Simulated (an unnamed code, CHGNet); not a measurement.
For LiNbO3 (R-3c, No. 167, 10 atoms in the cell; start mp-552588; high-temperature phase), the machine-learned potential CHGNet 0.3.0 (trained on PBE and PBE+U data) gives:

```
Item                               Value
------------------------------  --------
equilibrium lattice constant a   5.260 Å
lattice parameter c             13.981 Å
```

### Question
What does r²SCAN in the unnamed code (plane waves, PAW) give for the same quantities?

### Answer

- lattice constant a: 5.184 Å (shrinks by 1.4 %)
- lattice parameter c: 13.688 Å (drops by 2.1 %)

Changes are worked out from the printed values.

Unless a cell is named, each level is at its own relaxed cell (CHGNet 0.3.0 11.16, r²SCAN 10.62 Å³/atom).

Caveats: the relaxation could not lower the start's symmetry, so the cell can be a saddle point above a distorted one (CHGNet 0.3.0, r²SCAN). The unnamed code's density-functional and Hartree–Fock values are scalar-relativistic unless marked +SOC, with PAW data made under PBE.

A start named mp-… is a Materials Project structure, which need not be a measured phase.

The unnamed code is a quantum-chemistry and plane-wave program.
